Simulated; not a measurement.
Consider this model of amorphous Si60O30.

```
OSi2
1.0
   11.77519     0.00000     0.00000
    0.00000    11.77519     0.00000
    0.00000     0.00000    11.77519
Si O
60 30
Cartesian
  3.38762   3.74526   2.15222
  9.90439   3.20749   4.93720
  6.32578   9.76958   1.24529
  7.51403   2.18150   9.61352
  7.71463   2.44079   7.26691
  0.12942  10.13063   2.29050
  2.61977  11.70183   3.26639
 10.02926   6.99039   6.75717
  2.79069   4.04997   4.40325
  4.83377   3.02857  11.23785
  7.94240   3.79375   3.78740
  5.53713   7.58006  11.18836
  2.18152   7.09384   0.74612
  0.33327   8.06434   7.16236
  0.10157   0.16376   9.18665
  2.39641   4.07953  10.43734
  4.03760   5.89617   1.34144
  9.50866   3.83907  11.48226
  7.08504   1.80587   2.81287
 11.18130   4.83304   6.15791
  1.45711   3.82814   0.83209
  0.75684   5.79361   2.07061
  9.78330   1.43172   6.52312
 10.30061  11.70756   3.06071
  5.63444   9.44491   8.70542
  9.24420  11.30076   5.12735
  9.27008   9.53333   8.42422
  5.54740   6.68521   5.57353
  6.38864   5.21726   7.32448
  1.02167   5.60896   4.44849
  5.93842   5.60307   3.38832
  9.25590   7.20564   8.97101
  2.22699   7.66341   8.50679
  3.49630   4.41382   6.64833
  1.84007   1.91863   4.43306
 11.70791   2.15976   1.21706
  3.41346   8.90884   0.13567
  5.62872   3.44634   1.77983
  3.36960   6.76233   6.62025
 10.94249   6.30650  10.42335
 11.35586   1.97936   3.51824
  0.31330   1.22817   5.99280
  1.49594   9.82318   4.17553
  1.61814   6.33041  10.36675
  1.31452   0.11451   1.15646
 11.68325  10.82959   5.50264
 11.37871  10.23548   7.69908
  6.32551   9.65981   5.85476
  8.42025   0.14675   1.66455
  7.03649   0.56938   4.86956
  1.24727   3.23501   8.46253
 10.79840   7.20354   1.55507
  8.62604   9.24775   6.17923
  8.46448   5.46651   2.24039
  3.48502   0.17349   0.03884
  6.85159   6.77848   9.17384
  2.48074  10.18914  10.15922
  8.84930   0.27507  10.20036
  4.21823  10.48232   1.70888
  1.67942   7.70855   5.25875
  6.05819  10.99011   4.88122
  7.60208   4.09809   7.06790
  1.02284  11.01066  10.22448
  8.69680   4.83205   0.72169
  3.55640  11.44844  10.21197
 11.04308   8.79948   1.83349
  4.07847   1.66362  11.75148
 10.43462   7.17776  11.73226
  6.67702   8.46982   0.33666
 10.25058   2.57487   0.45694
  6.75317   1.55472   6.21992
  8.45698   3.33031  10.34808
 10.47871   0.55982   9.98099
  7.11521   6.38711   2.48656
  4.60235   6.47121   2.79547
  8.45758  10.65016   9.39678
  5.02948   4.23210   7.26253
  6.40201   8.05993   8.15564
  5.96517   2.47340  10.13973
  2.66730   9.28253   8.79577
  9.57578   6.65741   2.48798
 10.65970   4.69226  10.69702
  0.08798   4.11877   7.58359
  0.80341   1.61443   8.67641
  5.71371   8.30426   5.15878
  7.62697  10.43741   1.92121
  5.49713  10.16056   7.22163
  5.22563   6.12881   0.17125
  8.57016   0.09204   0.02627
  2.58042   3.31862   7.47848
```

Method: PBE, scalar-relativistic without spin-orbit coupling (plane waves to 420 eV, PAW). Neutral PBE cell, which sets geometry, pressure and energy: sampling: a 2×2×2 Γ-centred mesh; Fermi-Dirac width 0.02 eV; no spin polarisation. The usual formal charges leave 180 electrons over, so the level spacing at the Fermi energy parts defect or band states and needn't be the band gap.

The cell was made by melting and quenching with the CHGNet potential and then relaxed with DFT. O atoms were pushed apart under 1.9 Å during the dynamics, to hinder bonds among them. The hot cell started wider than the set density and was brought back towards it in steps. It is the lowest in DFT energy of 2 quenches. It is a model cell: composition and starting density were chosen by hand, and all elements were melted together. No dispersion term was used. Cooling ran many orders faster than in experiment, which tends to leave more defects and strain. Values belong to this one cell and scatter from quench to quench. The volume was held where the preparation left it.

### Question
Give the pressure, the energy against reference phases and the spacing of the highest filled and lowest empty levels.

### Answer

```json
{
 "Pressure on a 2×2×2 Γ-centred mesh": "0.34 GPa",
 "Largest force and stress component on that mesh (the relaxation ran on the zone centre alone)": "0.25 eV/Å and 2.3 GPa",
 "Energy relative to alpha cristobalite + silicon (lowest mix at this level among the phases computed, not always the ambient ones)": "0.406 eV/atom",
 "Level spacing at the Fermi energy on a 2×2×2 Γ-centred mesh (PBE)": "0.25 eV",
 "Level spacing at the Fermi energy at the zone centre (PBE)": "0.42 eV",
 "Distance between the nearest levels spread over more than a fifth of the atoms or a third of the atoms of their main element (six at least) (PBE, zone centre)": "0.42 eV"
}
```

### Question
At PBE and the zone centre, how localised are the states just below and above the Fermi level (participation number: the atoms over which a state spreads)?

### Answer
The highest filled state is spread over 28.5 atoms' worth, largest on Si46, with weights by element (charge in smoothed Voronoi cells) Si 0.89, O 0.11. The lowest empty state is spread over 31.8 atoms' worth, largest on Si7, with weights by element (charge in smoothed Voronoi cells) Si 0.89, O 0.11.

The spacing falls from 0.42 eV at the zone centre to 0.25 eV on the 2×2×2 mesh, so it is a value of this cell and mesh.

Neighbours within Si-Si 2.60 Å, Si-O 1.92 Å, O-O 1.58 Å count as bonded. Two cations that share two anions don't count as bonded, nor two that share one unless they lie closer than Si-Si 2.38 Å.

A PBE run started with 1 μB on atoms that lack a bond or may hold spare charge lost its moments; other starts weren't tried.
